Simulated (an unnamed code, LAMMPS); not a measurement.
Si well of 13 atomic layers along [001] in random Si0.5Ge0.5, interfaces graded over 4 layers

Cell 16.85 × 16.85 × 55.23 Å, Si490Ge230, 720 atoms. Prepared with Tersoff's 1989 multicomponent potential (SiCGe.tersoff) (LAMMPS): minimisation of the atomic positions. The cell was held fixed here and in the DFT steps; the classical structure is under tension in it (pressure -3.7 GPa).

That structure was relaxed on with PBE, support functions at accuracy medium on the grid of 370 eV run with the unnamed code. Basis: localised support functions (accuracy medium) on a full density matrix. k-points: zone centre alone; occupations: Fermi-Dirac, 0.010 eV; spin polarisation not allowed. No spin-orbit coupling.

Problem. What does DFT change in the atomic positions of the classical structure, at fixed cell?

Solution. The energy falls by 0.4 meV an atom over 3 steps; atoms move by 0.013 Å root mean square, 0.03 Å at most.
| quantity | classical minimum | after DFT steps |
|---|---|---|
| 4-fold atoms (%) | 100.0 | 100.0 |
| spread of bond angles (°) | 1.2 | 1.4 |
